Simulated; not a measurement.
rock salt LiBr, (001) cell, on its own PBE lattice.

```xyz
4
Lattice="3.8962 0.0000 0.0000 0.0000 3.8962 0.0000 0.0000 0.0000 5.5100" Properties=species:S:1:pos:R:3 pbc="T T T"
Li     0.0000     0.0000     0.0000
Br     1.9481     1.9481     0.0000
Li     1.9481     1.9481     2.7550
Br     0.0000     0.0000     2.7550
```

Values marked by level come from PBE (plane waves to 420 eV, PAW); PBE with spin-orbit coupling (plane waves to 420 eV, PAW); HSE06 (plane waves to 420 eV, PAW); HSE06 with spin-orbit coupling (plane waves to 420 eV, PAW). Geometries and values that name no level are of the first. Values not marked SOC have no spin–orbit coupling; PBE gaps are too small against experiment. Its k-point mesh 8×8×6, Fermi–Dirac width 0.01 eV. HSE06 ran on meshes of its own (5×5×4, 4×4×3); its edges and gaps are taken over the mesh and over extra points off it, mostly where PBE has its edges.

All levels ran on one geometry.

```
level       mesh    gap (eV)  valence edge over the mean potential (eV)  conduction edge (eV)
---------  -----  ----------  -----------------------------------------  --------------------
PBE        8×8×6        4.91                                       0.72                  5.63
HSE06      5×5×4  (withheld)                                 (withheld)            (withheld)
PBE+SOC    8×8×6        4.74                                       0.89                  5.63
HSE06+SOC  4×4×3  (withheld)                                 (withheld)            (withheld)
```

Question: Complete the blanks.

Answer: 
- HSE06, gap (eV): 6.13
- HSE06, valence edge over the mean potential (eV): -0.12
- HSE06, conduction edge (eV): 6.01
- HSE06+SOC, gap (eV): 5.95
- HSE06+SOC, valence edge over the mean potential (eV): 0.07
- HSE06+SOC, conduction edge (eV): 6.01
